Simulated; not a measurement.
Band edges of wurtzite CuI (P6_3mc) under hydrostatic pressure

Cell and atoms are relaxed with PBEsol to each stress (compression positive); bands and masses by PBEsol with spin-orbit coupling, rigid bands (plane waves, PAW).

Space group P6₃mc (No. 186); a = b = 4.187 Å, c = 6.898 Å, α = β = 90.00°, γ = 120.00°

```csv
atom,site,symmetry,x,y,z
Cu,2b,3m.,0.3333,0.6667,0.3737
I,2b,3m.,0.3333,0.6667,0.0013
```

| stress (GPa) | ln(V/V₀) (%) | gap (eV) | mean mₑ* |
|---|---|---|---|
| -2.00 | 4.61 | 0.931 | 0.149 |
| 0 | 0 | 1.048 | 0.151 |
| 2.00 | -3.70 | 1.147 | 0.153 |
| 5.00 | -8.25 | 1.275 | 0.156 |
| 10.00 | -14.17 | 1.447 | 0.160 |

 Masses are conductivity masses at 300 K in electron masses, harmonic means over x, y and z.

Problem. Estimate the bulk modulus from the two loads next to zero.

Solution. B ≈ −Δp/Δln V = 4.00 GPa/8.31 % = 48 GPa (PBEsol), a mean over this interval.

Problem. How fast does the gap move on either side of zero load?

Solution. Under tension, (0.931 − 1.048) eV over -2.00 GPa = 58 meV/GPa, or about -2.5 eV per unit ln V; under compression, (1.147 − 1.048) eV over 2.00 GPa = 49 meV/GPa, or about -2.7 eV per unit ln V. The two slopes part by 9 meV/GPa, and the rows at higher pressure carry on the trend: the gap keeps widening, but by less per GPa at each step.

Masses are those of dilute carriers in rigid bands with one relaxation time, without polarons. Every relaxation keeps the wurtzite phase (space group P6_3mc under this load), so a transition, a distortion that breaks the symmetry or fracture can't show.

Formula and space group known from diffraction (Crystallography Open Database), not checked to be the room-temperature form: CuI (P6_3mc).
